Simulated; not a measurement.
The reference is TaN in the rock salt structure (space group Fm-3m, No. 225; relaxed with 0.1 eV smearing).

```
TaN
1.0
    0.00000     2.20876     2.20876
    2.20876     0.00000     2.20876
    2.20876     2.20876     0.00000
N Ta
1 1
Direct
  0.00000   0.00000   0.00000
  0.50000   0.50000   0.50000
```

Cartesian axes are those of the cell as printed.

Calculations: PBE, no spin-orbit coupling.

Before the change:

Shortest interatomic distance: 2.209 Å

Now apply this change: tensile biaxial strain of 0.78 % in the plane normal to [001], as in epitaxy on a mismatched substrate; the out-of-plane cell vector and the atoms relax.

**Question.** Estimate the effect on the out-of-plane strain, energy relative to the base, in-plane stress and shortest interatomic distance.

**Answer.** The out-of-plane strain comes out as -0.30 %; the energy increases by 3.1 meV/atom; the mean in-plane stress (compression positive) comes out as -5.9 GPa; the shortest interatomic distance falls by 0.007 Å (2.209 Å → 2.202 Å).

Whether these cells are dynamically stable was not tested. All final runs are without spin polarisation. This is not the structure that TaN has at room temperature and ambient pressure.
